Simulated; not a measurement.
## Zn(O,S) alloys, wurtzite start, 72-atom cells

Cells and atoms relaxed. Order is of the mixed sites (0 random, negative unlike neighbours favoured); cells of high symmetry are ordered arrangements. Sheared cells and those that changed their type are left out. Enthalpies are against end members in the wurtzite type. The wurtzite type need not be the stable form of ZnS, so that mixing against the stable forms can cost more.

The numbers are results of PBE (plane waves to 420 eV, PAW), not measurements. Scalar-relativistic, without spin–orbit coupling; PBE gaps are too small against experiment.

| site fractions | space group | order in the first shell | volume (Å³/atom) | mixing enthalpy (meV a site of the first mixed sublattice) | PBE gap (eV) |
|---|---|---|---|---|---|
| (1) O 0.194, S 0.806 | P1 | +0.02 | 18.43 | 110 | 1.17 |
| (2) O 0.472, S 0.528 | P1 | 0.00 | 16.12 | 179 | 0.59 |
| (3) O 0.722, S 0.278 | P1 | -0.02 | 14.20 | 143 | 0.36 |
| (4) O 0.917, S 0.083 | Cm | +0.09 | 12.86 | 60 | 0.49 |
| (5) O 0.917, S 0.083 | Cm | -0.09 | 12.86 | 52 | 0.72 |
| (6) O 0.917, S 0.083 | P1 | -0.03 | 12.86 | (withheld) | 0.47 |

Fill in the missing entries.


- (6) O 0.917, S 0.083, mixing enthalpy (meV a site of the first mixed sublattice): 55
